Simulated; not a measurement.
Step 5 of a relaxation of a melt-quenched model of amorphous Si30N45Nb3. It is a model cell: composition and starting density were chosen by hand, and all elements were melted together.

```
NbN15Si10
1.0
    9.45438    -0.17170    -0.19101
   -0.17170     9.60924    -0.11642
   -0.19101    -0.11642     9.67048
Si N Nb
30 45 3
Direct
  0.78473   0.73455   0.92935
  0.61672   0.64267   0.42075
  0.74513   0.05897   0.89010
  0.34534   0.68644   0.20334
  0.22937   0.33704   0.55886
  0.29171   0.22681   0.84497
  0.58190   0.89603   0.09134
  0.48064   0.47761   0.98018
  0.40129   0.24128   0.33661
  0.01359   0.26633   0.84783
  0.89393   0.79237   0.44463
  0.78307   0.67553   0.17351
  0.10149   0.57415   0.37649
  0.31425   0.68025   0.79531
  0.00344   0.27372   0.30465
  0.34153   0.92410   0.67129
  0.03774   0.96864   0.65106
  0.60471   0.54309   0.72444
  0.20052   0.42245   0.12803
  0.18652   0.16406   0.12738
  0.48231   0.17377   0.04799
  0.69627   0.38879   0.20051
  0.76584   0.36716   0.87792
  0.16493   0.08242   0.41228
  0.00753   0.92493   0.89328
  0.69174   0.13622   0.30059
  0.28954   0.90835   0.00634
  0.03338   0.75982   0.14714
  0.71583   0.96060   0.56490
  0.37429   0.62267   0.51563
  0.09594   0.24442   0.46147
  0.04856   0.08009   0.80502
  0.66841   0.43375   0.02769
  0.33112   0.85743   0.84605
  0.33562   0.06741   0.33941
  0.34883   0.53953   0.09728
  0.69894   0.05203   0.71709
  0.64130   0.10055   0.46342
  0.83795   0.21294   0.92744
  0.48932   0.93125   0.57021
  0.01890   0.82003   0.74974
  0.13524   0.28904   0.99833
  0.92405   0.41802   0.80130
  0.90360   0.78805   0.26722
  0.15970   0.59504   0.83581
  0.83383   0.91228   0.93439
  0.28443   0.29708   0.21743
  0.65533   0.74020   0.05708
  0.44431   0.69956   0.36128
  0.81767   0.26985   0.27294
  0.23851   0.50140   0.47823
  0.19027   0.31365   0.72955
  0.40304   0.28214   0.51110
  0.18816   0.97977   0.55691
  0.64321   0.97115   0.24333
  0.99040   0.64608   0.49856
  0.06396   0.10731   0.24258
  0.71284   0.78913   0.47348
  0.42948   0.30698   0.94849
  0.05603   0.44337   0.24454
  0.90963   0.65732   0.04446
  0.38570   0.10831   0.74631
  0.31574   0.73641   0.62913
  0.59169   0.04501   0.98969
  0.69932   0.55381   0.28596
  0.40357   0.84077   0.13118
  0.46329   0.57700   0.83395
  0.63127   0.36176   0.74215
  0.54317   0.56160   0.55628
  0.31572   0.08410   0.03550
  0.17089   0.69596   0.25381
  0.55488   0.24784   0.22417
  0.75665   0.63656   0.78238
  0.90248   0.95975   0.52735
  0.11244   0.87763   0.03754
  0.54454   0.18859   0.65092
  0.48282   0.93629   0.37666
  0.00014   0.60784   0.72537
```

Computed with PBE, scalar-relativistic without spin-orbit coupling (plane waves to 420 eV, PAW). Sampling: the zone centre alone; Fermi-Dirac width 0.02 eV; no spin polarisation.

Question: What forces act on the atoms?

Answer: 
```tsv
atom	Fx	Fy	Fz
Si1	-0.15	0.04	0.03
Si2	0.03	0.00	-0.08
Si3	-0.17	-0.06	0.02
Si4	-0.05	0.13	0.01
Si5	-0.02	0.03	0.00
Si6	0.07	0.05	0.04
Si7	-0.02	-0.05	0.06
Si8	-0.03	0.07	0.06
Si9	-0.07	-0.03	0.06
Si10	-0.14	-0.20	0.08
Si11	0.14	-0.14	0.01
Si12	-0.05	0.07	0.02
Si13	0.03	0.00	0.08
Si14	0.03	-0.04	0.17
Si15	-0.02	0.04	-0.07
Si16	-0.15	0.05	0.04
Si17	-0.01	0.05	0.10
Si18	0.00	-0.06	0.11
Si19	0.00	-0.11	-0.06
Si20	0.10	0.22	0.00
Si21	0.11	-0.16	-0.06
Si22	0.00	0.11	-0.04
Si23	-0.06	-0.02	-0.12
Si24	0.05	0.00	-0.14
Si25	0.04	0.10	0.18
Si26	0.09	0.08	0.04
Si27	0.03	-0.06	0.03
Si28	0.08	-0.01	0.07
Si29	0.06	0.12	-0.12
Si30	0.02	-0.10	-0.11
N31	0.07	-0.01	0.10
N32	0.01	0.02	-0.06
N33	-0.01	-0.01	-0.03
N34	0.04	-0.11	-0.08
N35	-0.08	0.06	-0.04
N36	0.10	-0.01	-0.02
N37	0.01	0.09	-0.01
N38	0.17	0.10	-0.02
N39	0.10	-0.02	-0.03
N40	0.09	-0.02	0.07
N41	-0.02	0.15	-0.04
N42	0.01	0.00	0.11
N43	0.03	0.06	0.09
N44	-0.12	-0.03	-0.06
N45	0.14	0.05	-0.09
N46	0.09	0.06	-0.04
N47	-0.04	-0.03	-0.02
N48	0.02	-0.01	-0.01
N49	0.00	-0.19	-0.06
N50	-0.06	-0.06	0.02
N51	-0.05	0.09	-0.02
N52	-0.05	0.08	-0.01
N53	0.08	-0.01	-0.08
N54	-0.08	0.00	0.11
N55	0.18	-0.01	0.06
N56	-0.10	0.09	0.01
N57	-0.02	-0.02	0.06
N58	-0.08	-0.05	0.18
N59	-0.12	-0.01	-0.07
N60	-0.11	-0.04	0.07
N61	0.01	-0.07	0.00
N62	0.00	0.01	0.01
N63	-0.03	-0.10	-0.11
N64	-0.05	0.10	-0.07
N65	0.10	0.00	-0.04
N66	0.01	0.03	-0.10
N67	0.10	0.08	-0.04
N68	0.20	0.08	0.16
N69	-0.04	0.00	0.02
N70	-0.10	0.04	-0.11
N71	0.06	-0.07	0.01
N72	0.05	-0.01	0.13
N73	0.00	0.13	0.04
N74	-0.04	-0.02	-0.11
N75	-0.05	0.11	-0.04
Nb76	-0.06	-0.12	-0.17
Nb77	-0.23	-0.27	0.14
Nb78	-0.06	-0.31	-0.23
```
(forces in eV/Å)
